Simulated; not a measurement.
# What uniaxial strain ε_xx = −1.00 % does to WSi2

The parent structure is WSi₂ (space group I4/mmm, No. 139; a = 3.229 Å, c = 7.870 Å; relaxed with 0.1 eV smearing). Axes: x, y, z lie along a, b, c of the conventional cell.

It is then changed as follows: uniaxial strain ε_xx = −1.00 %, all other strain components held at zero; the atoms relax in the strained cell.

Level of theory: Kohn–Sham DFT with the PBE functional, run with PAW and 420 eV plane waves, no spin-orbit coupling. Γ-centred 25×25×25 mesh, Fermi–Dirac width 0.1 eV.

The space group goes from I4/mmm (No. 139) to Immm (No. 71) and the energy goes up by 1.8 meV/atom. The pressure (mean of the normal stresses, compression positive) goes from zero to 2.2 GPa and the band gap remains zero. The stress (xx, yy, zz, yz, xz, xy; compression positive) is (4.3, 1.2, 1.0, 0.0, 0.0, 0.0) GPa.

Stability against distortions was not tested. All final runs are without spin polarisation.
